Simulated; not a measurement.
For HfO₂ (model structure, started from the polar ZrO2 type, Pca2₁, No. 29, 12 atoms in the cell), PBEsol (plane waves, PAW) gives:

| Quantity | Value |
|---|---|
| cohesive energy | 8.16 eV/atom |
| band gap | 4.36 eV |

What does r²SCAN (plane waves, PAW) give for the same quantities?


- cohesive energy: 7.80 eV/atom (drops by 0.36 eV/atom)
- band gap: 4.96 eV (increases by 0.60 eV)

Changes are worked out from the printed values.

Unless a cell is named, each level is at its own relaxed cell (PBEsol 11.02, r²SCAN 11.13 Å³/atom).

Levels without +SOC leave out spin–orbit coupling, which shifts energies and cells of such heavy elements.

Levels without +SOC have no spin–orbit coupling; where heavier elements are present it shifts gaps, mostly down, and can invert bands. Density-functional gaps are differences of (generalised) Kohn–Sham levels.

The program's density-functional and Hartree–Fock values are scalar-relativistic unless marked +SOC, with PAW data made under PBE.

A model structure was made by putting elements into a prototype or built by hand; it is no filed structure, need not be a known phase, and can be a saddle point held by its symmetry.

The program is an electronic-structure code.
